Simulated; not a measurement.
The spacing of layers in a series of structures.

Cell A: K(BN)4 (P-6m2), 9 atoms in the cell; this is a structure built by hand that this text hasn't matched to a measured one; metallic (partly filled levels) with PBE, k-point mesh 12×12×6 on the run's own vectors.
```
CELL_PARAMETERS angstrom
      5.02103     0.00000     0.00000
     -2.51051     4.34834     0.00000
      0.00000     0.00000     8.67915
ATOMIC_POSITIONS crystal
  B  0.16677 0.33354 0.50000
  N  0.33327 0.16663 0.50000
  B  0.16677 0.83323 0.50000
  N  0.33333 0.66667 0.50000
  B  0.66667 0.33333 0.50000
  N  0.83337 0.16663 0.50000
  B  0.66646 0.83323 0.50000
  N  0.83337 0.66673 0.50000
  K  0.00000 0.00000 0.00000
```

Cell B: Cs(BN)4 (P-6m2), 9 atoms in the cell; this is a structure built by hand that this text hasn't matched to a measured one; metallic (partly filled levels) with PBE, k-point mesh 12×12×6 on the run's own vectors.
```xyz
9
Lattice="5.0293 0.0000 0.0000 -2.5146 4.3555 0.0000 0.0000 0.0000 9.2698" Properties=species:S:1:pos:R:3 pbc="T T T"
B      0.0000     1.4525     4.6349
N      1.2571     0.7258     4.6349
B     -1.2567     3.6292     4.6349
N      0.0000     2.9037     4.6349
B      2.5146     1.4518     4.6349
N      3.7722     0.7258     4.6349
B      1.2567     3.6292     4.6349
N      2.5146     2.9040     4.6349
Cs     0.0000     0.0000     0.0000
```

Computed with an electronic-structure code (plane waves, PAW), the program's default PAW set. Each column's cells are at rest at that level. The structures are the rest points that the relaxations reached, not proven lowest. The meshes named are those of the closing points. Both levels were relaxed without a dispersion correction. The value given is the distance between a BN plane and the neighbouring plane of metal atoms, half the repeat along c.

Values (Å):

```tsv
system	PBE	r2SCAN (own geometry)
A	4.34	4.08
B	4.63	4.19
```

With PBE the value of B exceeds that of A by 0.29 Å. With r2SCAN (own geometry) the value of B exceeds that of A by 0.11 Å.

The program is a code for electronic structure.
